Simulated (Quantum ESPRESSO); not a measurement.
Worked example: self-consistent single point of a (100) slab of Mg2Sn (cut from a parent of space group no. 225; 6 atoms in the cell) in Quantum ESPRESSO.

Method of the run: PBE, GBRV 1.5 ultrasoft (PBE) pseudopotentials (plane waves; Quantum ESPRESSO).

The change in words: vacuum of 23.1 angstrom (first run: 10 Å); assume_isolated: default → 2D. Reference geometry:
```xyz
6
Lattice="4.7803 0.0000 0.0000 -4.7803 4.7803 0.0000 0.0000 0.0000 15.0702" Properties=species:S:1:pos:R:3 pbc="T T T"
Mg     0.0000     2.3901     5.0000
Mg     2.3901     0.0000     5.0000
Mg     2.3901     0.0000     8.3801
Mg     0.0000     2.3901     8.3801
Sn     0.0000     0.0000    10.0702
Sn    -2.3901     2.3901     6.6900
```

Reference input (self-consistent single point, DFT, PBE, plane waves, GBRV 1.5 ultrasoft (PBE) pseudopotentials): ecutwfc = 40 Ry; ecutrho = 200 Ry; occupations = smearing; smearing = methfessel-paxton; degauss = 0.019992 Ry; potentials = {Mg: mg_pbe_v1.4.uspp.F.UPF, Sn: sn_pbe_v1.4.uspp.F.UPF}; K_POINTS = automatic 5 5 1 0 0 0; conv_thr = 1e-10 Ry; mixing_beta = 0.4. This run's input differs from it in these lines:

```diff
@@ -16,2 +16,3 @@
     degauss = 0.019992
+    assume_isolated = '2D'
 /
@@ -27,10 +28,10 @@
   -4.7802610000     4.7802610000     0.0000000000
-   0.0000000000     0.0000000000    15.0702000000
+   0.0000000000     0.0000000000    28.1403760000
 ATOMIC_POSITIONS {angstrom}
-Mg    0.0000000000    2.3901305000    5.0000060262
-Mg    2.3901305000    0.0000000000    5.0000060262
-Mg    2.3901305000    0.0000000000    8.3801011842
-Mg    0.0000000000    2.3901305000    8.3801011842
-Sn    0.0000000000    0.0000000000   10.0701939738
-Sn   -2.3901305000    2.3901305000    6.6899933244
+Mg    0.0000000000    2.3901305000   -2.5350820527
+Mg    2.3901305000    0.0000000000   -2.5350820527
+Mg    2.3901305000    0.0000000000    0.8449992105
+Mg    0.0000000000    2.3901305000    0.8449992105
+Sn    0.0000000000    0.0000000000    2.5350820527
+Sn   -2.3901305000    2.3901305000   -0.8451117720
 K_POINTS {automatic}
```

The program printed (abridged):

```
     Self-consistent Calculation

     iteration #  1     ecut=    40.00 Ry     beta= 0.40

     negative rho (up, down):  6.256E-04 0.000E+00

     total energy              =    -802.28294482 Ry
     estimated scf accuracy    <      22.36167625 Ry

     iteration #  2     ecut=    40.00 Ry     beta= 0.40

     negative rho (up, down):  1.918E-04 0.000E+00

     total energy              =    -798.20408703 Ry
     estimated scf accuracy    <     503.95014041 Ry

     iteration #  3     ecut=    40.00 Ry     beta= 0.40

     negative rho (up, down):  1.140E-04 0.000E+00

     total energy              =    -819.16088747 Ry
     estimated scf accuracy    <      24.83361186 Ry

   [... 16 blocks of this kind left out ...]

     iteration # 20     ecut=    40.00 Ry     beta= 0.40

     negative rho (up, down):  1.733E-04 0.000E+00

     total energy              =    -819.65132732 Ry
     estimated scf accuracy    <          9.9E-10 Ry

     iteration # 21     ecut=    40.00 Ry     beta= 0.40

     negative rho (up, down):  1.731E-04 0.000E+00
     End of self-consistent calculation

     the Fermi energy is    -4.1616 ev

!    total energy              =    -819.65132732 Ry
     estimated scf accuracy    <          8.2E-11 Ry
     smearing contrib. (-TS)   =       0.00025649 Ry
     internal energy E=F+TS    =    -819.65158381 Ry

     convergence has been achieved in  21 iterations

     negative rho (up, down):  1.731E-04 0.000E+00

     Forces acting on atoms (cartesian axes, Ry/au):

     atom    1 type  1   force =     0.00000000    0.00000000   -0.00135725
     atom    2 type  1   force =     0.00000000    0.00000000   -0.00135725
     atom    3 type  1   force =     0.00000000   -0.00000000    0.00648344
     atom    4 type  1   force =     0.00000000    0.00000000    0.00648344
     atom    5 type  2   force =     0.00000000    0.00000000    0.01336677
   [... lines left out ...]
     Total force =     0.028710     Total SCF correction =     0.000056
   [... lines left out ...]

     negative rho (up, down):  1.731E-04 0.000E+00
          total   stress  (Ry/bohr**3)                   (kbar)     P=       -0.35
  -0.00001897  -0.00000000   0.00000000           -2.79       -0.00        0.00
  -0.00000000  -0.00001897   0.00000000           -0.00       -2.79        0.00
   0.00000000   0.00000000   0.00003075            0.00        0.00        4.52

   JOB DONE.
```

The run converged in 21 iterations. Against the reference run the free energy rises by 2.6 meV/atom and the largest force goes from 0.619 to 0.607 eV/Å.

The starting cell comes from a database of computed structures (which also holds hypothetical and non-ambient phases and stackings), without a prior relaxation at this level. The slab is cut from that crystal, and its faces are unrelaxed.

Cost on one core of a shared machine: roughly 4 min.
